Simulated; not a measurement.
Input:

```
CELL_PARAMETERS angstrom
     -1.43499     1.43499     1.47937
      1.43499    -1.43499     1.47937
      1.43499     1.43499    -1.47937
ATOMIC_POSITIONS crystal
  V  0.00000 0.00000 0.00000
```

Computed with PBEsol, rigid bands (plane waves, PAW, scalar-relativistic). Condition of this run: biaxial strain xx = yy = -3 %, z clamped. How the cell was made: cell and atoms relaxed with PBEsol, then loaded as said.

### Question
For narrow interconnects the product ρ₀λ of bulk resistivity and mean free path ranks metals, the lower the better. What is it here?

### Answer
3.2 ×10⁻¹⁶ Ω·m².

### Question
And the Drude plasma energy and the root-mean-square Fermi velocity at 300 K?

### Answer
8.9 eV; 4.8e5 m/s.

A metal at this level (no band gap); rigid bands, thermally averaged at 300 K, both spins. Spin-orbit coupling is left out. τ is one relaxation time for all states; the product of resistivity and mean free path takes one path for all states instead.

Treated as nonmagnetic (a ferromagnetic start lost its moment, other orders weren't tried): V under load (space group I4/mmm).
